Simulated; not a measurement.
CaO, response to strain

Take CaO in the rock salt structure (space group Fm-3m, No. 225; a = 4.831 Å) as the base. Axes: x, y, z lie along the cube axes.

Strains are applied to the cell and any free atomic positions relax.

The values are results of PBE, scalar-relativistic without spin-orbit coupling, not measurements.

Notes on the quantities. energy relative to the base: free energy F.

```json
[
 {"change": "base", "energy relative to the base": "0 meV/atom", "band gap": "3.66 eV", "smallest direct gap": "4.03 eV"},
 {"change": "tensor shear ε_xy = +1.14 %", "energy relative to the base": "+1.7 meV/atom", "band gap": "3.62 eV", "smallest direct gap": "3.98 eV"},
 {"change": "tensor shear ε_xy = +0.57 %", "energy relative to the base": "+0.4 meV/atom", "band gap": "3.64 eV", "smallest direct gap": "4.01 eV"},
 {"change": "tensor shear ε_xy = +0.86 %", "energy relative to the base": "+1.0 meV/atom", "band gap": "3.63 eV", "smallest direct gap": "3.99 eV"},
 {"change": "tensor shear ε_xy = +0.29 %", "energy relative to the base": "+0.1 meV/atom", "band gap": "3.65 eV", "smallest direct gap": "4.02 eV"},
 {"change": "tensor shear ε_xy = +1.43 %", "energy relative to the base": "(withheld)", "band gap": "(withheld)", "smallest direct gap": "(withheld)"},
 {"change": "tensor shear ε_xy = +2.00 %", "energy relative to the base": "+5.3 meV/atom", "band gap": "3.58 eV", "smallest direct gap": "3.93 eV"},
 {"change": "tensor shear ε_xy = +1.71 %", "energy relative to the base": "+3.9 meV/atom", "band gap": "3.59 eV", "smallest direct gap": "3.95 eV"}
]
```

Question: What belongs in the blanks?

Answer: 
- tensor shear ε_xy = +1.43 %, energy relative to the base: +2.7 meV/atom
- tensor shear ε_xy = +1.43 %, band gap: 3.60 eV
- tensor shear ε_xy = +1.43 %, smallest direct gap: 3.96 eV

No phonon test of stability was made.
